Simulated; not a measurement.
Amorphous Si24O47H2, 73 atoms at 2.19 g/cm³, one PBE-relaxed geometry, zone centre. Methods: PBE, scalar-relativistic without spin-orbit coupling; r2SCAN, scalar-relativistic without spin-orbit coupling; HSE06, scalar-relativistic without spin-orbit coupling. Plane waves to 420 eV (r2SCAN 500 eV); exact exchange is cut at the cell's faces. The usual formal charges leave 4 electrons over, so the level spacing at the Fermi energy parts defect or band states and needn't be the band gap. At PBE the levels at the filled edge of the gap are localised (band-tail or defect states), and the nearest spread-out levels lie 5.0 eV apart at the zone centre. The higher rungs were started with moments on some atoms, which died out.

It comes from a melt-quench run on a machine-learned potential (CHGNet), relaxed afterwards by DFT. O atoms were pushed apart under 1.9 Å during the dynamics, to hinder bonds among them. The hot cell started wider than the set density and was brought back towards it in steps. It is the lowest in DFT energy of 4 quenches. It is a model cell: composition and starting density were chosen by hand, and all elements were melted together. No dispersion term was used. Its density started from a set value of 2.19 and ended at 2.19 g/cm³. The simulated quench (nominally 670 K/ps over its main leg) is rapid and tends to freeze in more defects than a deposited or slowly cooled glass has. One small periodic cell is one sample of the glass; other quenches scatter about these values. The volume was held where the preparation left it, at a PBE pressure of -0.9 GPa (tension). Stress components on the final sampling reach 2.9 GPa. On a 2×2×2 Γ-centred mesh force components of up to 0.26 eV/Å stay, since the relaxation ran on the zone centre alone.

The relaxation ran on the zone centre alone. At PBE the level spacing at the Fermi energy is 1.20 eV on a 2×2×2 Γ-centred mesh, and the spacing at the zone centre alone 1.40 eV.

What zone-centre spacing does r2SCAN give, roughly?

1.73 eV (+0.33 eV against PBE).

What zone-centre spacing does HSE06 give, roughly?

2.34 eV (+0.94 eV against PBE).

The highest filled and the lowest empty state spread over these numbers of atoms (participation numbers): PBE: 2.6 and 29.8; r2SCAN: 2.5 and 31.9; HSE06: 2.3 and 31.7.
